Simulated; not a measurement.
Base system: LiNbO₃ (space group R-3c, No. 167; a = 5.2230 Å, c = 13.7950 Å (hexagonal axes)).

(Cell as relaxed with PBE. This is the centrosymmetric, paraelectric high-temperature phase, kept by symmetry in the relaxations; at ambient conditions LiNbO₃ is ferroelectric, with space group R3c.)

Levels (PAW): PBE (420 eV, no spin-orbit coupling); r2SCAN (500 eV, no spin-orbit coupling).

Each level relaxes its own structure.

```tsv
base	PBE	r2SCAN
volume per atom	10.86 Å³	10.62 Å³
lattice parameter a	5.223 Å	5.185 Å
band gap	2.50 eV	2.97 eV
```

The change: the cell is scaled by 0.9495 in all directions; the atoms relax in the strained cell.

| quantity | PBE | r2SCAN |
|---|---|---|
| energy relative to the base (free energy F) | +138 meV/atom | +148 meV/atom |
| valley order (the lowest conduction-band minima on the path, energy above the VBM, named in the base's zone) | F (1/2, 0, 1/2) 2.85 eV; Γ 2.94 eV | F (1/2, 0, 1/2) 3.34 eV; Γ 3.44 eV |
| pressure (mean of the normal stresses, compression positive) | 327.2 kbar | 358.0 kbar |
| valence-band top at Γ (three highest levels, from the VBM) | 0.00, -0.29, -0.29 eV | 0.00, -0.32, -0.32 eV |

PBE's energy relative to the base lies 9.7 meV/atom below r2SCAN's; both order the valleys alike; PBE's pressure lies 30.8 kbar below r2SCAN's. Neither level is exact; r2SCAN is the comparison here, not a measurement.

No phonon test of stability was made.
